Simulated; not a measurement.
Consider Ge vacancy in beta Ge3N4, charge state -4. The step: one Ge atom jumps into the vacancy from a nearby Ge site; the atom moves 2.94 Å along (0.00, 0.00, -0.94) of the unit cell; the moving atom starts with neighbours N at 1.78, N at 1.86, N at 1.87, N at 1.91 Å and ends with N at 1.78, N at 1.86, N at 1.88, N at 1.91 Å. DFT values are from the program (plane-wave PAW, 420 eV unless said) in a cell of 84 host sites, spin-restricted, static, with no finite-size correction. The charge state is imposed; whether it is stable for some Fermi level was not computed. Forms of the defect that were not tried may lie lower. For the PBE band: the saddle point's order was not checked, and it lies on a symmetry element of the cell, where a band can be held.

```json
[
 {"Level": "CHGNet universal potential (has no charge state), its own band", "Forward barrier (eV)": "0.78", "Cost of the band or of the saddle's single point": "-"},
 {"Level": "PBE, one k-point at (0.250, 0.250, 0.250), band relaxed", "Forward barrier (eV)": "1.43", "Cost of the band or of the saddle's single point": "roughly 50 core-minutes"},
 {"Level": "PBE, a 2×2×2 k-point mesh shifted by half a step along c, same geometries", "Forward barrier (eV)": "1.43", "Cost of the band or of the saddle's single point": "around 5 core-minutes (rough)"},
 {"Level": "r2SCAN at 500 eV, one k-point at (0.250, 0.250, 0.250), same geometries", "Forward barrier (eV)": "[?]", "Cost of the band or of the saddle's single point": "roughly 2.3 core-minutes"}
]
```

Task: Some entries are withheld; supply them.

Result: 
- r2SCAN at 500 eV, one k-point at (0.250, 0.250, 0.250), same geometries, Forward barrier (eV): 1.68

The program is an electronic-structure code.
